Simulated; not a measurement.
Cell and atoms of molten Al₃₀O₃₃N₈: The frame is taken from the liquid, at a set temperature of 3200 K (mean kinetic temperature of the stretch 3078 K), run with the CHGNet potential and a short-range wall. O and N atoms were pushed apart under 1.9 Å during the dynamics, to hinder bonds among them. The volume is set by the preparation, not predicted. It is a model cell: composition and starting density were chosen by hand, and all elements were melted together. Levels lie close to the Fermi energy in this frame, and no moments were tried. The stretch lasted under a few ps.

```yaml
crystal:
  lattice:
    - [9.10475, 0.00000, 0.00000]
    - [0.00000, 9.10475, 0.00000]
    - [0.00000, 0.00000, 9.10475]
  atoms:
    - { symbol: Al, position: [0.36388, 0.59576, 0.08247] }
    - { symbol: Al, position: [0.12829, 0.09585, 0.26293] }
    - { symbol: Al, position: [0.59218, 0.15231, 0.41293] }
    - { symbol: Al, position: [0.45179, 0.47883, 0.55122] }
    - { symbol: Al, position: [0.53952, 0.46819, 0.28979] }
    - { symbol: Al, position: [0.10099, 0.12512, 0.95420] }
    - { symbol: Al, position: [0.31598, 0.05336, 0.58154] }
    - { symbol: Al, position: [0.00609, 0.19034, 0.63284] }
    - { symbol: Al, position: [0.73613, 0.73201, 0.30116] }
    - { symbol: Al, position: [0.75865, 0.02219, 0.16572] }
    - { symbol: Al, position: [0.55420, 0.79119, 0.49391] }
    - { symbol: Al, position: [0.97430, 0.89570, 0.44768] }
    - { symbol: Al, position: [0.24770, 0.37345, 0.76048] }
    - { symbol: Al, position: [0.92105, 0.30358, 0.29898] }
    - { symbol: Al, position: [0.72475, 0.48153, 0.05011] }
    - { symbol: Al, position: [0.15695, 0.41541, 0.28112] }
    - { symbol: Al, position: [0.57274, 0.25203, 0.69311] }
    - { symbol: Al, position: [0.85770, 0.75461, 0.68721] }
    - { symbol: Al, position: [0.50072, 0.50295, 0.85334] }
    - { symbol: Al, position: [0.54568, 0.19274, 0.03752] }
    - { symbol: Al, position: [0.07319, 0.54131, 0.97928] }
    - { symbol: Al, position: [0.85093, 0.27738, 0.87535] }
    - { symbol: Al, position: [0.01175, 0.79909, 0.12397] }
    - { symbol: Al, position: [0.63555, 0.82704, 0.85414] }
    - { symbol: Al, position: [0.04890, 0.90839, 0.79051] }
    - { symbol: Al, position: [0.27933, 0.75709, 0.69842] }
    - { symbol: Al, position: [0.42556, 0.99083, 0.25396] }
    - { symbol: Al, position: [0.29843, 0.88364, 0.98518] }
    - { symbol: Al, position: [0.28180, 0.73019, 0.37211] }
    - { symbol: Al, position: [0.76462, 0.49030, 0.56027] }
    - { symbol: O, position: [0.14867, 0.60153, 0.13441] }
    - { symbol: O, position: [0.90782, 0.54527, 0.66328] }
    - { symbol: O, position: [0.49145, 0.30830, 0.42901] }
    - { symbol: O, position: [0.59323, 0.45945, 0.69841] }
    - { symbol: O, position: [0.54450, 0.13669, 0.22008] }
    - { symbol: O, position: [0.73691, 0.27120, 0.05468] }
    - { symbol: O, position: [0.03993, 0.04210, 0.11632] }
    - { symbol: O, position: [0.57815, 0.66291, 0.96722] }
    - { symbol: O, position: [0.27836, 0.53291, 0.64533] }
    - { symbol: O, position: [0.85841, 0.82474, 0.85403] }
    - { symbol: O, position: [0.29960, 0.04341, 0.38004] }
    - { symbol: O, position: [0.05821, 0.07589, 0.44569] }
    - { symbol: O, position: [0.82338, 0.82277, 0.48051] }
    - { symbol: O, position: [0.78303, 0.38866, 0.37597] }
    - { symbol: O, position: [0.90624, 0.46803, 0.95572] }
    - { symbol: O, position: [0.11124, 0.82541, 0.29831] }
    - { symbol: O, position: [0.21130, 0.22029, 0.60887] }
    - { symbol: O, position: [0.66736, 0.76469, 0.65772] }
    - { symbol: O, position: [0.43928, 0.82917, 0.78733] }
    - { symbol: O, position: [0.01361, 0.50999, 0.38001] }
    - { symbol: O, position: [0.21265, 0.96594, 0.69375] }
    - { symbol: O, position: [0.08578, 0.31075, 0.85996] }
    - { symbol: O, position: [0.85580, 0.87730, 0.17319] }
    - { symbol: O, position: [0.64315, 0.00660, 0.02865] }
    - { symbol: O, position: [0.52541, 0.06752, 0.56455] }
    - { symbol: O, position: [0.73102, 0.58498, 0.20309] }
    - { symbol: O, position: [0.32656, 0.49657, 0.34939] }
    - { symbol: O, position: [0.58942, 0.89153, 0.30752] }
    - { symbol: O, position: [0.48336, 0.44479, 0.11412] }
    - { symbol: O, position: [0.30858, 0.10724, 0.10627] }
    - { symbol: O, position: [0.29730, 0.50612, 0.91231] }
    - { symbol: O, position: [0.78666, 0.14695, 0.32366] }
    - { symbol: O, position: [0.36907, 0.78169, 0.52494] }
    - { symbol: N, position: [0.78435, 0.24580, 0.68052] }
    - { symbol: N, position: [0.11086, 0.77054, 0.94579] }
    - { symbol: N, position: [0.44851, 0.28763, 0.83205] }
    - { symbol: N, position: [0.59539, 0.58153, 0.44238] }
    - { symbol: N, position: [0.99374, 0.07713, 0.80461] }
    - { symbol: N, position: [0.07502, 0.29421, 0.18316] }
    - { symbol: N, position: [0.05064, 0.77064, 0.60225] }
    - { symbol: N, position: [0.37246, 0.78212, 0.16743] }
```

All values below come from PBE, scalar-relativistic without spin-orbit coupling (plane waves to 420 eV, PAW). Sampling: the zone centre alone; Fermi-Dirac width 0.1 eV; no spin polarisation. One k-point is coarse where levels lie close to the Fermi energy, as here: forces can move by some tenths of an eV/Å on a denser mesh.

Problem. What static pressure (without the ions' kinetic part) does the frame have on this sampling and cutoff?

Solution. 8.61 GPa

Problem. What forces act on the atoms?

Solution. 
| atom | Fx | Fy | Fz |
|---|---|---|---|
| Al1 | -2.00 | 1.80 | 0.70 |
| Al2 | 3.58 | 1.37 | 1.72 |
| Al3 | 4.18 | 0.99 | -3.13 |
| Al4 | -1.67 | 0.50 | -2.45 |
| Al5 | 1.17 | -1.12 | 2.89 |
| Al6 | 1.76 | 3.15 | 2.78 |
| Al7 | 1.59 | 3.36 | -3.75 |
| Al8 | 0.20 | -0.81 | -0.27 |
| Al9 | 0.56 | 3.45 | 2.05 |
| Al10 | -1.01 | 4.83 | 3.05 |
| Al11 | 3.37 | -0.31 | 1.45 |
| Al12 | 8.03 | 1.03 | -0.96 |
| Al13 | -0.06 | -2.16 | 0.16 |
| Al14 | -1.67 | -0.06 | 1.02 |
| Al15 | 1.02 | 0.58 | -0.68 |
| Al16 | 2.31 | 8.28 | 3.87 |
| Al17 | 3.65 | -2.04 | -1.34 |
| Al18 | 1.34 | -4.62 | -4.59 |
| Al19 | -1.59 | -0.20 | 2.18 |
| Al20 | -1.52 | -0.14 | -1.49 |
| Al21 | 1.97 | -0.17 | -2.81 |
| Al22 | 1.70 | 0.01 | -0.89 |
| Al23 | 4.75 | 0.43 | -0.18 |
| Al24 | 0.36 | -0.28 | 0.45 |
| Al25 | 0.18 | -6.64 | -0.61 |
| Al26 | -2.52 | -0.57 | -0.83 |
| Al27 | -0.92 | -2.36 | -4.28 |
| Al28 | 0.38 | -1.00 | 1.62 |
| Al29 | -3.91 | -1.56 | -5.52 |
| Al30 | -0.13 | -2.17 | -2.45 |
| O31 | 1.01 | -2.30 | 2.65 |
| O32 | -0.91 | 1.98 | 1.05 |
| O33 | -0.08 | 2.68 | 2.16 |
| O34 | 0.97 | 1.06 | -2.96 |
| O35 | -0.15 | 1.33 | 1.86 |
| O36 | -0.32 | 1.42 | -1.92 |
| O37 | -2.37 | -3.09 | -3.39 |
| O38 | 0.44 | -2.55 | -1.72 |
| O39 | 2.18 | 0.36 | -0.07 |
| O40 | -2.66 | 0.80 | 2.13 |
| O41 | 0.44 | -0.23 | 0.94 |
| O42 | -3.76 | 0.53 | 1.35 |
| O43 | -6.48 | -2.73 | -2.79 |
| O44 | -3.61 | 2.18 | 3.06 |
| O45 | -4.47 | 0.00 | 0.67 |
| O46 | -0.92 | 0.24 | 1.33 |
| O47 | 0.17 | 2.93 | 1.35 |
| O48 | -2.47 | 0.53 | 2.24 |
| O49 | -1.10 | 0.61 | 3.17 |
| O50 | 1.29 | -1.84 | -0.42 |
| O51 | 0.03 | -3.84 | 3.25 |
| O52 | 1.20 | 1.54 | 0.38 |
| O53 | -1.43 | -6.07 | 2.46 |
| O54 | -2.67 | -1.24 | -6.05 |
| O55 | -1.20 | -0.63 | 2.66 |
| O56 | -0.01 | -1.60 | -2.25 |
| O57 | 0.39 | 2.28 | -0.06 |
| O58 | 1.37 | -1.65 | 3.03 |
| O59 | 1.23 | -1.31 | -1.48 |
| O60 | 0.02 | -2.16 | -2.62 |
| O61 | 0.32 | 1.68 | 0.79 |
| O62 | 0.58 | -2.83 | -0.47 |
| O63 | 0.06 | 0.81 | 0.24 |
| N64 | 0.23 | 0.62 | 0.09 |
| N65 | 1.90 | 1.89 | -2.03 |
| N66 | -1.13 | -1.00 | 2.97 |
| N67 | -0.21 | 3.62 | 1.13 |
| N68 | -3.61 | 4.62 | -0.06 |
| N69 | -0.92 | -5.14 | -2.60 |
| N70 | 1.80 | 1.79 | 2.20 |
| N71 | -0.23 | 1.08 | 0.01 |
(forces in eV/Å)
